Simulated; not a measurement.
A thermal frame of WS2 (2H layers), cell W32S64, begun in the crystal structure [in the run: it stayed crystalline; mean temperature 752 K (target 750 K); density 7.59 g/cm³, volume +2 % from the start crystal's], from MD with PBE + D3(BJ) at 750 K. Calculation: PBE + D3(BJ) (plane waves, PAW).

| Item | Result |
|---|---|
| plane-wave cutoff | 420 eV |
| k-points | Γ only |
| Fermi-Dirac width | 0.065 eV |
| spin | not polarised; no spin-orbit coupling |

A check of the k-sampling: on the last frame of the same run a denser mesh moved the PBE + D3(BJ) forces by 0.024 eV/Å rms, the static pressure by -0.40 GPa and the free energy by -18 meV/atom.

```yaml
crystal:
  lattice:
    - [12.67045, 0.00000, 0.00000]
    - [0.00000, 11.01641, 0.00000]
    - [0.00000, 0.00000, 12.43351]
  atoms:
    - { symbol: S, position: [0.11442, 0.07845, 0.38842] }
    - { symbol: S, position: [0.98754, 0.16761, 0.87343] }
    - { symbol: S, position: [0.99174, 0.16457, 0.61671] }
    - { symbol: S, position: [0.12137, 0.08676, 0.11335] }
    - { symbol: S, position: [0.23603, 0.32901, 0.37278] }
    - { symbol: S, position: [0.11066, 0.43483, 0.85730] }
    - { symbol: S, position: [0.11442, 0.42685, 0.62494] }
    - { symbol: S, position: [0.97776, 0.33149, 0.12233] }
    - { symbol: W, position: [0.12424, 0.09446, 0.75080] }
    - { symbol: W, position: [0.99627, 0.16735, 0.25338] }
    - { symbol: W, position: [0.24311, 0.34843, 0.74371] }
    - { symbol: W, position: [0.11846, 0.40882, 0.24616] }
    - { symbol: S, position: [0.11007, 0.57980, 0.36763] }
    - { symbol: S, position: [0.97181, 0.67783, 0.87128] }
    - { symbol: S, position: [0.99036, 0.67919, 0.62119] }
    - { symbol: S, position: [0.11300, 0.58215, 0.13071] }
    - { symbol: S, position: [0.23496, 0.84379, 0.37201] }
    - { symbol: S, position: [0.12862, 0.92236, 0.86903] }
    - { symbol: S, position: [0.12172, 0.93271, 0.61911] }
    - { symbol: S, position: [0.99020, 0.82695, 0.13097] }
    - { symbol: W, position: [0.11241, 0.59817, 0.74396] }
    - { symbol: W, position: [0.98517, 0.67266, 0.25572] }
    - { symbol: W, position: [0.25055, 0.84564, 0.73737] }
    - { symbol: W, position: [0.11215, 0.92682, 0.24259] }
    - { symbol: S, position: [0.37252, 0.08086, 0.37951] }
    - { symbol: S, position: [0.25780, 0.17920, 0.86265] }
    - { symbol: S, position: [0.24560, 0.16694, 0.61625] }
    - { symbol: S, position: [0.36577, 0.09142, 0.11956] }
    - { symbol: S, position: [0.48188, 0.32371, 0.38606] }
    - { symbol: S, position: [0.36900, 0.44297, 0.86716] }
    - { symbol: S, position: [0.36167, 0.42862, 0.61566] }
    - { symbol: S, position: [0.24002, 0.32490, 0.11447] }
    - { symbol: W, position: [0.37273, 0.09174, 0.72404] }
    - { symbol: W, position: [0.23559, 0.16255, 0.25788] }
    - { symbol: W, position: [0.48957, 0.34357, 0.74777] }
    - { symbol: W, position: [0.36051, 0.42003, 0.24784] }
    - { symbol: S, position: [0.36623, 0.57312, 0.38135] }
    - { symbol: S, position: [0.24918, 0.68406, 0.86420] }
    - { symbol: S, position: [0.23835, 0.67427, 0.61014] }
    - { symbol: S, position: [0.36752, 0.59500, 0.13052] }
    - { symbol: S, position: [0.49210, 0.85006, 0.38200] }
    - { symbol: S, position: [0.37898, 0.92085, 0.85556] }
    - { symbol: S, position: [0.36690, 0.91319, 0.59297] }
    - { symbol: S, position: [0.24538, 0.83700, 0.13187] }
    - { symbol: W, position: [0.36412, 0.59463, 0.72606] }
    - { symbol: W, position: [0.23908, 0.66859, 0.26561] }
    - { symbol: W, position: [0.50075, 0.84264, 0.73270] }
    - { symbol: W, position: [0.36968, 0.91536, 0.25635] }
    - { symbol: S, position: [0.62020, 0.09423, 0.37333] }
    - { symbol: S, position: [0.48976, 0.16466, 0.86127] }
    - { symbol: S, position: [0.49204, 0.17994, 0.61624] }
    - { symbol: S, position: [0.60935, 0.08030, 0.11852] }
    - { symbol: S, position: [0.73667, 0.34267, 0.38523] }
    - { symbol: S, position: [0.61592, 0.41951, 0.88214] }
    - { symbol: S, position: [0.62755, 0.40902, 0.62918] }
    - { symbol: S, position: [0.48377, 0.33956, 0.12235] }
    - { symbol: W, position: [0.62238, 0.08988, 0.73993] }
    - { symbol: W, position: [0.48554, 0.16930, 0.25132] }
    - { symbol: W, position: [0.74611, 0.33425, 0.75831] }
    - { symbol: W, position: [0.61075, 0.41797, 0.25395] }
    - { symbol: S, position: [0.61095, 0.59684, 0.37803] }
    - { symbol: S, position: [0.48649, 0.67835, 0.85237] }
    - { symbol: S, position: [0.49894, 0.66693, 0.61244] }
    - { symbol: S, position: [0.60183, 0.58245, 0.13222] }
    - { symbol: S, position: [0.75475, 0.82494, 0.37140] }
    - { symbol: S, position: [0.61678, 0.91665, 0.87344] }
    - { symbol: S, position: [0.62577, 0.92294, 0.61102] }
    - { symbol: S, position: [0.48547, 0.83592, 0.13205] }
    - { symbol: W, position: [0.61962, 0.58396, 0.74769] }
    - { symbol: W, position: [0.48002, 0.67145, 0.25196] }
    - { symbol: W, position: [0.73792, 0.83521, 0.74050] }
    - { symbol: W, position: [0.60775, 0.92388, 0.25559] }
    - { symbol: S, position: [0.86457, 0.08975, 0.37901] }
    - { symbol: S, position: [0.74425, 0.15319, 0.87516] }
    - { symbol: S, position: [0.74787, 0.19018, 0.61722] }
    - { symbol: S, position: [0.86924, 0.08571, 0.13199] }
    - { symbol: S, position: [0.99347, 0.34171, 0.37703] }
    - { symbol: S, position: [0.87443, 0.42965, 0.86607] }
    - { symbol: S, position: [0.85803, 0.41520, 0.61801] }
    - { symbol: S, position: [0.73561, 0.34307, 0.12294] }
    - { symbol: W, position: [0.86814, 0.08820, 0.73316] }
    - { symbol: W, position: [0.74020, 0.17046, 0.24769] }
    - { symbol: W, position: [0.98557, 0.34492, 0.74754] }
    - { symbol: W, position: [0.85770, 0.41398, 0.25461] }
    - { symbol: S, position: [0.85934, 0.58720, 0.38749] }
    - { symbol: S, position: [0.73833, 0.67471, 0.86462] }
    - { symbol: S, position: [0.74185, 0.66139, 0.61620] }
    - { symbol: S, position: [0.87747, 0.58215, 0.12375] }
    - { symbol: S, position: [0.99647, 0.84336, 0.38952] }
    - { symbol: S, position: [0.87151, 0.91767, 0.86724] }
    - { symbol: S, position: [0.86908, 0.91579, 0.60280] }
    - { symbol: S, position: [0.72835, 0.83416, 0.12643] }
    - { symbol: W, position: [0.86439, 0.58857, 0.73462] }
    - { symbol: W, position: [0.73962, 0.66458, 0.24654] }
    - { symbol: W, position: [0.99756, 0.84301, 0.74392] }
    - { symbol: W, position: [0.86815, 0.91603, 0.25687] }
```

**Question.** Give the forces on atoms 2, 14, 21, 22, 33, 45, 47, 49, 59, 64, 73, 75, 76, 87, 88, 89 (eV/Å), the Kohn-Sham gap at the supercell's Γ point.

**Answer.** 
```json
[
 {"atom": "S2", "Fx Fy Fz": "0.346 0.573 -0.833"},
 {"atom": "S14", "Fx Fy Fz": "2.099 -0.033 -0.351"},
 {"atom": "W21", "Fx Fy Fz": "0.556 1.008 -0.185"},
 {"atom": "W22", "Fx Fy Fz": "0.800 -1.109 0.881"},
 {"atom": "W33", "Fx Fy Fz": "-0.296 -2.677 3.344"},
 {"atom": "W45", "Fx Fy Fz": "0.487 0.465 2.853"},
 {"atom": "W47", "Fx Fy Fz": "-1.097 -0.277 -1.047"},
 {"atom": "S49", "Fx Fy Fz": "-0.760 -0.421 0.595"},
 {"atom": "W59", "Fx Fy Fz": "-0.523 0.043 -0.227"},
 {"atom": "S64", "Fx Fy Fz": "1.054 0.354 -1.141"},
 {"atom": "S73", "Fx Fy Fz": "0.130 -0.202 -0.379"},
 {"atom": "S75", "Fx Fy Fz": "-0.552 -1.792 0.046"},
 {"atom": "S76", "Fx Fy Fz": "-0.085 -0.601 -0.742"},
 {"atom": "S87", "Fx Fy Fz": "-1.041 1.014 -0.818"},
 {"atom": "S88", "Fx Fy Fz": "-1.764 -0.138 0.554"},
 {"atom": "S89", "Fx Fy Fz": "-0.307 -0.479 -1.705"}
]
```
- Kohn-Sham gap at the supercell's Γ point = 0.92 eV
